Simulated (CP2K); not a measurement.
Input and output of a self-consistent single point for AgGaSe2 (I-42d, 8 atoms in the cell) (CP2K).

Method of the run: CP2K with LDA (Pade form), GPW, DZVP-MOLOPT-SR-GTH basis, GTH-PADE potentials (GTH_POTENTIALS).

```xyz
8
Lattice="6.7938 0.0000 0.0000 1.6656 6.5865 0.0000 -4.2297 -3.2932 4.1737" Properties=species:S:1:pos:R:3 pbc="T T T"
Ga     4.2297     3.2932     0.0000
Ga     0.8328     3.2932     2.0869
Ag     0.0000     0.0000     0.0000
Ag     3.3969     0.0000     2.0869
Se     5.3897     3.9848     1.9199
Se     1.9928     3.9848     0.1669
Se     0.9549     0.9550     2.2538
Se     0.1221    -2.3382     4.0068
```

Reference input (self-consistent single point, DFT PBE, GPW, DZVP-MOLOPT-SR-GTH basis, GTH-PBE potentials (GTH_POTENTIALS)): CUTOFF = 600 Ry; REL_CUTOFF = 50 Ry; SMEAR/METHOD = FERMI_DIRAC; ELECTRONIC_TEMPERATURE = 232.09 K; KPOINTS/SCHEME = MONKHORST-PACK 3 3 3; XC_FUNCTIONAL = PBE; Ga/BASIS_SET = DZVP-MOLOPT-SR-GTH-q13; Ga/POTENTIAL = GTH-PBE-q13; Ag/BASIS_SET = DZVP-MOLOPT-SR-GTH-q11; Ag/POTENTIAL = GTH-PBE-q11; Se/BASIS_SET = DZVP-MOLOPT-SR-GTH-q6; Se/POTENTIAL = GTH-PBE-q6. This run's input differs from it in these lines:

```diff
@@ -42,3 +42,3 @@
     &XC
-      &XC_FUNCTIONAL PBE
+      &XC_FUNCTIONAL PADE
       &END XC_FUNCTIONAL
@@ -79,3 +79,3 @@
       BASIS_SET DZVP-MOLOPT-SR-GTH-q13
-      POTENTIAL GTH-PBE-q13
+      POTENTIAL GTH-PADE-q13
     &END KIND
@@ -83,3 +83,3 @@
       BASIS_SET DZVP-MOLOPT-SR-GTH-q11
-      POTENTIAL GTH-PBE-q11
+      POTENTIAL GTH-PADE-q11
     &END KIND
@@ -87,3 +87,3 @@
       BASIS_SET DZVP-MOLOPT-SR-GTH-q6
-      POTENTIAL GTH-PBE-q6
+      POTENTIAL GTH-PADE-q6
     &END KIND
```

Output, abridged:

```
 SCF WAVEFUNCTION OPTIMIZATION

  Step     Update method      Time    Convergence         Total energy    Change
     1 NoMix/Diag. 0.20E+00      -     1.12313663      -261.4682944649 -2.61E+02
     2 Broy./Diag. 0.20E+00      -     0.08978933      -262.8494324621 -1.38E+00
     3 Broy./Diag. 0.20E+00      -     0.10119524      -261.8164975393  1.03E+00
     4 Broy./Diag. 0.20E+00      -     0.03947587      -261.1284218065  6.88E-01
     5 Broy./Diag. 0.20E+00      -     0.01349431      -261.0709520807  5.75E-02
     6 Broy./Diag. 0.20E+00      -     0.00526550      -261.1277270100 -5.68E-02
   [... 3 lines left out ...]
    10 Broy./Diag. 0.20E+00      -     0.00002765      -261.0943869688 -1.73E-03
    11 Broy./Diag. 0.20E+00      -     0.00001369      -261.0947972838 -4.10E-04
    12 Broy./Diag. 0.20E+00      -     0.00000791      -261.0946687230  1.29E-04
    13 Broy./Diag. 0.20E+00      -     0.00000064      -261.0946334246  3.53E-05
  *** SCF run converged in    13 steps ***

  Overlap energy of the core charge distribution:               0.00000005919549
  Self energy of the core charge distribution:               -394.00469082425889
  Core Hamiltonian energy:                                    116.27124132963802
  Hartree energy:                                              56.27995983336266
  Exchange-correlation energy:                                -39.64114379332877
  Electronic entropic energy:                                  -0.00000002920025
  Fermi energy:                                                 0.14883537692164

  Total energy:                                              -261.09463342459134
  Total energy (extrapolated to T->0):                       -261.09463340999122

   [... lines left out ...]

 STRESS| Analytical stress tensor [bar]
 STRESS|                        x                   y                   z
 STRESS|      x        1.95068759305E+04   1.64458131801E+03  -1.12446924738E-01
 STRESS|      y        1.64458131801E+03   1.86750667418E+04  -8.70250215296E-02
 STRESS|      z       -1.12446924738E-01  -8.70250215296E-02   1.73948454051E+04
 STRESS| 1/3 Trace                                             1.85255960258E+04
```

The run converged in 13 iterations. Against the reference run the pressure goes from 7.80 to 1.85 GPa, the largest force goes from 0.851 to 0.911 eV/Å and the gap on the mesh goes from 0.695 to 0.427 eV.

The starting cell has typed, rounded lattice constants, without a prior relaxation at this level. Its lattice was rescaled by a random factor within 2.5 % of one. Values carry the incompleteness of an atom-centred basis.

Cost on one core of a shared machine: roughly 50 s.
